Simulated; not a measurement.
C under load (space group Fd-3m), PBE, rigid bands. Condition of this run: hydrostatic pressure of -11 GPa (compression positive) (the target of the relaxation). Band gap 4.11 eV, N_c = 5.86e19 cm⁻³ and N_v = 4.09e19 cm⁻³ at 300 K, conductivity masses of 0.407 mₑ (electrons) and 0.491 mₑ (holes). Take k_BT = 0.02585 eV.

Problem. What thermal injection velocity √(2k_BT/πm) limits a ballistic channel?

Solution. 8.43e6 cm/s for electrons and 7.68e6 cm/s for holes, a ratio of √(m_h/m_e) = 1.10, for dilute carriers.

Problem. Find the intrinsic carrier density and the intrinsic Fermi level.

Solution. n_i = √(N_c N_v) exp(−E_g/2k_BT) = 4.90e19 × exp(−79.49) = 1.5e-15 cm⁻³. The level lies (k_BT/2) ln(N_v/N_c) = -5 meV from mid-gap (positive towards the conduction band). Each 0.1 eV added to the gap lowers n_i by a factor of 6.9.

Problem. What built-in voltage has an abrupt junction with N_A = 1e17 and N_D = 1e18 cm⁻³, all dopants ionised?

Solution. V_bi = E_g/e − (k_BT/e) ln(N_c N_v/(N_A N_D)) = 4.11 − 0.02585 × 10.08 = 3.85 V, for the computed gap.

Rigid bands with the computed gap; masses take one relaxation time for all states. Spin-orbit coupling is left out. Geometry: cell and atoms relaxed with PBEsol.
